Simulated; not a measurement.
ZnS: response to strain

The parent structure is ZnS in the wurtzite structure (space group P6_3mc, No. 186; a = 3.845 Å, c = 6.306 Å). Axes: x lies along a and z along c of the hexagonal cell.

Strains are applied to the cell and any free atomic positions relax; under biaxial strain the out-of-plane vector relaxes too.

Levels (PAW, earlier PAW set): PBE (420 eV, no SOC); r2SCAN (500 eV, spin-orbit coupling left out); HSE06 (420 eV, no spin-orbit coupling); PBE+SOC (420 eV, spin-orbit coupling included).

Band gaps by level, all at the geometries relaxed with PBE:

| case | PBE | r2SCAN | HSE06 | PBE+SOC |
|---|---|---|---|---|
| base | 2.07 eV | 2.64 eV | 3.29 eV | 2.05 eV |
| biaxial strain −1.34 %, plane normal [001], relaxed out of plane | 2.09 eV | 2.65 eV | 3.31 eV | 2.07 eV |
| isotropic strain +1.38 % | 1.90 eV | 2.45 eV | 3.10 eV | 1.87 eV |
| isotropic strain +2.93 % | 1.70 eV | 2.24 eV | 2.88 eV | 1.68 eV |
| uniaxial strain ε_xx = +2.68 % | 1.94 eV | 2.49 eV | 3.14 eV | 1.93 eV |
| uniaxial strain ε_zz = +3.20 % | 1.84 eV | 2.39 eV | 3.04 eV | 1.82 eV |

Single points use the geometry relaxed with PBE. Differences between runs with and without spin-orbit coupling are approximate. Stability against distortions was not tested.
